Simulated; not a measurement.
```
CELL_PARAMETERS angstrom
      4.64798     0.00000     0.00000
      2.32399     4.02527     0.00000
      2.32399    -1.34176     3.65073
ATOMIC_POSITIONS crystal
  Mg 0.00501 0.99750 0.99249
  Te 0.49499 0.25250 0.75751
```

No spin polarisation.

All numbers come from an electronic-structure code, PBEsol, PAW, cutoff 420 eV, no spin-orbit coupling. k-mesh 9×9×9 (Γ-centred); smearing 0.05 eV (Fermi–Dirac).

Question: Predict the gap character, band gap and valence-band top at Γ.

Answer: The gap character is direct at Γ. The band gap is 2.08 eV and the valence-band top at Γ (three highest levels, from the VBM) comes out as 0.00, -0.21, -0.21 eV.

With Te present, leaving out spin-orbit coupling can change the band edges. The cells carry an imposed strain or load. No phonon test of stability was made. The cell was made from MgTe in the zinc blende structure (space group F-43m, No. 216) by this change: biaxial strain +2.08 %, plane normal [111], relaxed out of plane.
